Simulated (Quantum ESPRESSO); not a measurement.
## Worked example: self-consistent single point of PdS₂ (Pbca, 12 atoms in the cell) in Quantum ESPRESSO

Method of the run: LDA (PW92), PseudoDojo standard norm-conserving (LDA) pseudopotentials (plane waves; Quantum ESPRESSO).

This input was run:

```fortran
&CONTROL
   calculation = 'scf'
   prefix = 'PdS2'
   outdir = './work'
   pseudo_dir = './'
   verbosity = 'high'
   tprnfor = .true.
   tstress = .true.
/
&SYSTEM
   ibrav = 0
   nat = 12
   ntyp = 2
   ecutwfc = 85
   occupations = 'smearing'
   smearing = 'marzari-vanderbilt'
   degauss = 0.019992
/
&ELECTRONS
   conv_thr = 1e-10
   mixing_beta = 0.5
/
ATOMIC_SPECIES
S     32.0600  S.upf
Pd   106.4200  Pd.upf
ATOMIC_POSITIONS {bohr}
S     1.0951836702    1.1633669238    6.0000119706
S     4.0224970315    9.2238377531   13.0588495831
S     6.2128643718    4.0302354146    8.1176632544
S     9.1401777332    6.3569692623    1.0588256419
S     9.1401777332    9.2238377531    8.1176632544
S     6.2128643718    1.1633669238    1.0588256419
S     4.0224970315    6.3569692623    6.0000119706
S     1.0951836702    4.0302354146   13.0588495831
Pd    0.0000000000    0.0000000000    0.0000000000
Pd    5.1176807017    0.0000000000    7.0588376125
Pd    5.1176807017    5.1936023384    0.0000000000
Pd    0.0000000000    5.1936023384    7.0588376125
K_POINTS {automatic}
3 3 2  1 1 1
CELL_PARAMETERS {angstrom}
   5.4163200000     0.0000000000     0.0000000000
   0.0000000000     5.4966720000     0.0000000000
   0.0000000000     0.0000000000     7.4707520000
```

Output, abridged:

```
     Message from routine setup:
     using ibrav=0 with symmetry is DISCOURAGED, use correct ibrav instead
     G-vector sticks info
     --------------------
     sticks:   dense  smooth     PW     G-vecs:    dense   smooth      PW
     Sum        2873    2873    789               158899   158899   22847

     bravais-lattice index     =            0
     lattice parameter (alat)  =      10.2354  a.u.
     unit-cell volume          =    1500.9460 (a.u.)^3
     number of atoms/cell      =           12
     number of atomic types    =            2
     number of electrons       =       120.00
     number of Kohn-Sham states=           72
     kinetic-energy cutoff     =      85.0000  Ry
     charge density cutoff     =     340.0000  Ry
     scf convergence threshold =      1.0E-10
     mixing beta               =       0.5000
     number of iterations used =            8  plain     mixing
     Exchange-correlation= SLA  PW   NOGX NOGC
                           (   1   4   0   0   0   0   0)

     crystal axes: (cart. coord. in units of alat)
               a(1) = (   1.000000   0.000000   0.000000 )
               a(2) = (   0.000000   1.014835   0.000000 )
               a(3) = (   0.000000   0.000000   1.379304 )

     reciprocal axes: (cart. coord. in units 2 pi/alat)
               b(1) = (  1.000000  0.000000  0.000000 )
               b(2) = (  0.000000  0.985382  0.000000 )
               b(3) = (  0.000000  0.000000  0.725003 )

     ./S.upf
     Pseudo is Norm-conserving + core correction, Zval =  6.0
     Using radial grid of 1132 points,  6 beta functions with:

     ./Pd.upf
     Pseudo is Norm-conserving + core correction, Zval = 18.0
     Using radial grid of 1222 points,  6 beta functions with:

     atomic species   valence    mass     pseudopotential
     S                 6.00    32.06000     S ( 1.00)
     Pd               18.00   106.42000     Pd( 1.00)

   [... lines left out ...]
         5        S      tau(   5) = (  0.8930000  0.8880000  0.5750000  )
         6        S      tau(   6) = (  0.6070000  0.1120000  0.0750000  )
         7        S      tau(   7) = (  0.3930000  0.6120000  0.4250000  )
         8        S      tau(   8) = (  0.1070000  0.3880000  0.9250000  )
         9        Pd     tau(   9) = (  0.0000000  0.0000000  0.0000000  )
        10        Pd     tau(  10) = (  0.5000000  0.0000000  0.5000000  )
        11        Pd     tau(  11) = (  0.5000000  0.5000000  0.0000000  )
        12        Pd     tau(  12) = (  0.0000000  0.5000000  0.5000000  )

     number of k points=     4  Marzari-Vanderbilt smearing, width (Ry)=  0.0200
                       cart. coord. in units 2pi/alat
        k(    1) = (   0.1666667   0.1642303   0.1812508), wk =   0.8888889
        k(    2) = (   0.1666667  -0.4926909   0.1812508), wk =   0.4444444
        k(    3) = (  -0.5000000   0.1642303   0.1812508), wk =   0.4444444
        k(    4) = (  -0.5000000  -0.4926909   0.1812508), wk =   0.2222222

     Dense  grid:   158899 G-vectors     FFT dimensions: (  64,  64,  90)

     Initial potential from superposition of free atoms

     starting charge     119.9993, renormalised to     120.0000
     Self-consistent Calculation

     iteration #  1     ecut=    85.00 Ry     beta= 0.50
     Davidson diagonalization with overlap

---- Real-time Memory Report at c_bands before calling an iterative solver
           289 MiB given to the printing process from OS
           249 MiB allocation reported by mallinfo(arena+hblkhd)
------------------
     ethr =  1.00E-02,  avg # of iterations =  5.2
     Minimization algorithm failed to find Fermi energy: reverting to bisection
     Possible cause: smearing is larger than the electronic band-gap.

     total energy              =   -1254.54234560 Ry
     estimated scf accuracy    <       4.69057663 Ry

     iteration #  2     ecut=    85.00 Ry     beta= 0.50
     Davidson diagonalization with overlap

---- Real-time Memory Report at c_bands before calling an iterative solver
           362 MiB given to the printing process from OS
           297 MiB allocation reported by mallinfo(arena+hblkhd)
------------------
     ethr =  3.91E-03,  avg # of iterations =  2.0

   [... lines left out ...]
------------------
     ethr =  3.91E-03,  avg # of iterations =  2.0

     total energy              =   -1256.84968206 Ry
     estimated scf accuracy    <       0.13921341 Ry

   [... 8 blocks of this kind left out ...]

     iteration # 12     ecut=    85.00 Ry     beta= 0.50
     Davidson diagonalization with overlap

---- Real-time Memory Report at c_bands before calling an iterative solver
           442 MiB given to the printing process from OS
           336 MiB allocation reported by mallinfo(arena+hblkhd)
------------------
     ethr =  1.23E-13,  avg # of iterations =  2.0

     total energy              =   -1256.89634484 Ry
     estimated scf accuracy    <          2.0E-10 Ry

     iteration # 13     ecut=    85.00 Ry     beta= 0.50
     Davidson diagonalization with overlap

---- Real-time Memory Report at c_bands before calling an iterative solver
           442 MiB given to the printing process from OS
           336 MiB allocation reported by mallinfo(arena+hblkhd)
------------------
     ethr =  1.23E-13,  avg # of iterations =  2.0
     End of self-consistent calculation

          k = 0.1667 0.1642 0.1813 ( 19856 PWs)   bands (ev):

   -75.1050 -75.1050 -75.1048 -75.1048 -41.2428 -41.2428 -41.2395 -41.2395
   -41.2092 -41.2091 -41.2057 -41.2057 -40.3508 -40.3505 -40.3501 -40.3501
    -6.7906  -6.6136  -6.0163  -6.0093  -2.3042  -2.2010  -2.0595  -1.9377
     2.3353   2.3900   2.7677   2.8170   3.0933   3.1401   3.7572   4.1510
     4.3337   4.3789   4.6430   4.7796   4.9081   5.0113   5.5142   5.7245
     5.7707   5.8863   6.2291   6.4240   6.4665   6.5373   6.7068   6.8094
     6.8535   6.8870   7.0844   7.1927   7.4986   7.6713   7.8242   7.9557
     8.5515   8.6930   8.8295   9.6689  10.9381  11.1095  11.5947  11.7647
    12.0666  12.1505  12.6697  12.7005  14.3233  14.4668  14.9299  15.2208

     occupation numbers
     1.0000   1.0000   1.0000   1.0000   1.0000   1.0000   1.0000   1.0000
     1.0000   1.0000   1.0000   1.0000   1.0000   1.0000   1.0000   1.0000
     1.0000   1.0000   1.0000   1.0000   1.0000   1.0000   1.0000   1.0000
     1.0000   1.0000   1.0000   1.0000   1.0000   1.0000   1.0000   1.0000
     1.0000   1.0000   1.0000   1.0000   1.0000   1.0000   1.0000   1.0000
     1.0000   1.0000   1.0000   1.0000   1.0000   1.0000   1.0000   1.0000
     1.0000   1.0000   1.0000   1.0000   1.0000   1.0000   1.0000   1.0000
     1.0000   1.0000   1.0000   0.9737   0.0000   0.0000   0.0000   0.0000
     0.0000   0.0000   0.0000   0.0000   0.0000   0.0000   0.0000   0.0000

          k = 0.1667-0.4927 0.1813 ( 19858 PWs)   bands (ev):

   -75.1049 -75.1049 -75.1049 -75.1049 -41.2412 -41.2412 -41.2411 -41.2411
   -41.2074 -41.2074 -41.2074 -41.2074 -40.3505 -40.3505 -40.3503 -40.3503
    -6.3188  -6.3188  -6.2083  -6.2083  -2.4699  -2.4699  -2.3905  -2.3905
     2.3817   2.3817   2.4243   2.4243   3.6106   3.6106   3.7039   3.7039
     4.2356   4.2356   4.5129   4.5129   5.7318   5.7318   5.7828   5.7828
     5.9316   5.9316   6.1150   6.1150   6.7859   6.7859   6.9018   6.9018
     7.3219   7.3219   7.4640   7.4640   7.7124   7.7124   7.9947   7.9947
     8.8808   8.8808   9.0357   9.0357  10.7155  10.7155  10.8374  10.8374
   [... lines left out ...]
     the Fermi energy is     9.9018 ev
!    total energy              =   -1256.89634484 Ry
   [... lines left out ...]

     convergence has been achieved in  13 iterations

     Forces acting on atoms (cartesian axes, Ry/au):

     atom    1 type  1   force =     0.01578574    0.01579045   -0.03180013
     atom    2 type  1   force =    -0.01578574   -0.01579045   -0.03180013
     atom    3 type  1   force =     0.01578574   -0.01579045    0.03180013
     atom    4 type  1   force =    -0.01578574    0.01579045    0.03180013
     atom    5 type  1   force =    -0.01578574   -0.01579045    0.03180013
     atom    6 type  1   force =     0.01578574    0.01579045    0.03180013
     atom    7 type  1   force =    -0.01578574    0.01579045   -0.03180013
     atom    8 type  1   force =     0.01578574   -0.01579045   -0.03180013
     atom    9 type  2   force =     0.00000000    0.00000000   -0.00000000
     atom   10 type  2   force =     0.00000000    0.00000000   -0.00000000
     atom   11 type  2   force =     0.00000000    0.00000000    0.00000000
     atom   12 type  2   force =     0.00000000    0.00000000    0.00000000

     Total force =     0.109901     Total SCF correction =     0.000001

          total   stress  (Ry/bohr**3)                   (kbar)     P=       21.78
   0.00019208   0.00000000   0.00000000           28.26        0.00        0.00
   0.00000000   0.00018013   0.00000000            0.00       26.50        0.00
   0.00000000   0.00000000   0.00007195            0.00        0.00       10.58

   JOB DONE.
```

The run converged in 13 iterations.

The starting cell comes from a database of published, mostly measured structures (it also holds non-ambient and calculated ones), without a prior relaxation at this level. Its lattice was rescaled by a random factor within 2.5 % of one.

Cost on one core of a shared machine: roughly 4 min.
